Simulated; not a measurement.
A structure of antimonene on antimonene (facing atoms over hollows or bridges; antimonene a predicted or substrate-bound sheet, here free) off equilibrium:

```xyz
4
Lattice="4.0691 0.0000 0.0000 -2.0345 3.5239 0.0000 0.0000 0.0000 24.8300" Properties=species:S:1:pos:R:3 pbc="T T T"
Sb     0.0000     2.3493     9.0000
Sb     2.0345     1.1746    10.6400
Sb     2.0345     2.3493    14.1900
Sb     2.0345     0.0000    15.8300
```

All values below come from PBE+D3(BJ) (plane waves to 420 eV, PAW). Scalar-relativistic, without spin–orbit coupling. Its k-point mesh 9×9×1, Fermi–Dirac width 0.01 eV. A dipole correction is on.

What forces act on the atoms (eV/Å, in the order given)?


```json
[
 {"atom": "Sb1", "Fx": "0.000", "Fy": "-0.046", "Fz": "-0.095"},
 {"atom": "Sb2", "Fx": "0.000", "Fy": "-0.081", "Fz": "0.084"},
 {"atom": "Sb3", "Fx": "0.000", "Fy": "0.088", "Fz": "-0.091"},
 {"atom": "Sb4", "Fx": "0.000", "Fy": "0.039", "Fz": "0.102"}
]
```
